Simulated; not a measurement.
Cubic (zinc-blende) BN, lowered to R3m by the stress, r2SCAN, rigid bands: Condition of this run: uniaxial stress along [111] of -27 GPa (compression positive) (the target of the relaxation). band gap 4.90 eV, N_c = 2.16e19 cm⁻³ and N_v = 5.02e19 cm⁻³ at 300 K, conductivity masses of 0.383 mₑ (electrons) and 0.664 mₑ (holes). Take k_BT = 0.02585 eV.

Q: What thermal injection velocity √(2k_BT/πm) limits a ballistic channel?

A: 8.69e6 cm/s for electrons and 6.60e6 cm/s for holes, a ratio of √(m_h/m_e) = 1.32, for dilute carriers.

Q: Find the intrinsic carrier density and the intrinsic Fermi level.

A: n_i = √(N_c N_v) exp(−E_g/2k_BT) = 3.29e19 × exp(−94.77) = 2.3e-22 cm⁻³. The level lies (k_BT/2) ln(N_v/N_c) = 11 meV from mid-gap (positive towards the conduction band). Each 0.1 eV added to the gap lowers n_i by a factor of 6.9.

Q: A film of it is 8 nm thick. Estimate the confinement energies in an infinite well.

A: ħ²π²/(2m t²) = 0.376 eV·nm²/(m/mₑ × t²) gives 15.3 meV for electrons and 8.85 meV for holes, so the gap would widen to about 4.92 eV. Finite barriers and nonparabolic bands lower this, and with several valleys or bands the heaviest mass along the normal sets the lowest level, not this average.

Rigid, parabolic bands with the computed gap; masses take one relaxation time for all states. Spin-orbit coupling is left out. Geometry: cell and atoms relaxed with PBEsol.
